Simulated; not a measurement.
Input:

```yaml
crystal:
  lattice:
    - [-0.00750, 2.85802, 2.79402]
    - [2.82206, 0.01402, 2.77250]
    - [2.83636, 2.85080, -0.00028]
  atoms:
    - { symbol: Te, position: [0.74925, 0.75107, 0.74983] }
    - { symbol: Be, position: [0.00075, 0.99893, 0.00017] }
```

No spin polarisation.

Calculations: PBE, spin-orbit coupling left out. Γ-centred 10×10×10 mesh, Fermi–Dirac width 0.05 eV.

Question: Predict the band gap and stress.

Answer: 
- Band gap: 1.83 eV
- Stress (xx, yy, zz, yz, xz, xy; compression positive): (0.43, 0.10, 1.45, -0.38, 0.40, -0.12) GPa

With Te present, leaving out spin-orbit coupling can change the band edges. The cells carry an imposed strain or load. Whether these cells are dynamically stable was not tested. The cell was made from BeTe in the zinc blende structure (space group F-43m, No. 216) by this change: strain tensor (xx, yy, zz, yz, xz, xy) = (+0.04, +0.55, −1.71, +0.38, −0.39, +0.12) %.
